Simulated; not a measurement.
## Effect of C → Ir on WC

The reference is WC (space group P-6m2, No. 187; a = 2.898 Å, c = 2.828 Å).

The change: Ir takes the place of C on all its sites, then cell and atoms are relaxed.

All numbers come from PBEsol/PAW, no spin-orbit coupling. k-mesh 14×14×17 (Γ-centred); smearing 0.05 eV (Fermi–Dirac), for the changed cell.

| quantity | base | changed | shift |
|---|---|---|---|
| volume per atom | 10.29 Å³ | 17.65 Å³ | +7.36 Å³ |
| density | 15.81 g/cm³ | 17.69 g/cm³ | +1.88 g/cm³ |
| lattice parameter a | 5.477 bohr | 7.337 bohr | +1.860 bohr |
| c/a ratio | 0.976 | 0.696 | -0.2792 |
| space group | P-6m2 (No. 187) | P-6m2 (No. 187) | – |
| shortest interatomic distance | 4.140 bohr | 4.947 bohr | +0.807 bohr |
| band gap | zero | zero | – |

Final structure:

```
IrW
1.0
    3.88271     0.00000     0.00000
   -1.94136     3.36253     0.00000
    0.00000     0.00000     2.70383
W Ir
1 1
Direct
  0.00000   0.00000   0.00000
  0.33333   0.66667   0.50000
```

Whether these cells are dynamically stable was not tested. For IrW in this form, whether it has been made was not checked. All final runs are without spin polarisation. An odd electron count without spin: IrW. IrW changed shape or symmetry markedly on relaxing and may have left the parent's structure type.
